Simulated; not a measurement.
The reference is MoSi2 (space group I4/mmm, No. 139; a = 3.2168 Å, c = 7.8746 Å; relaxed with 0.1 eV smearing). Axes: x, y, z lie along a, b, c of the conventional cell.

Calculations: PBE (PAW; 420 eV plane waves; spin-orbit coupling left out).

Base values:

- Shortest interatomic distance: 2.597 Å

Perturbation: uniaxial strain ε_xx = −1.50 %, all other strain components held at zero; the atoms relax in the strained cell.

Q: What happens to the energy relative to the base?

A: The energy goes up by 3.8 meV/atom.

Q: What happens to the shortest interatomic distance?

A: The shortest interatomic distance rises by 0.0031 Å (2.597 Å → 2.601 Å).

Q: How does this affect the stress?

A: The stress (xx, yy, zz, yz, xz, xy; compression positive) is (6.1, 1.8, 1.4, 0.0, 0.0, 0.0) GPa.

Whether these cells are dynamically stable was not tested. The final runs are not spin-polarised.
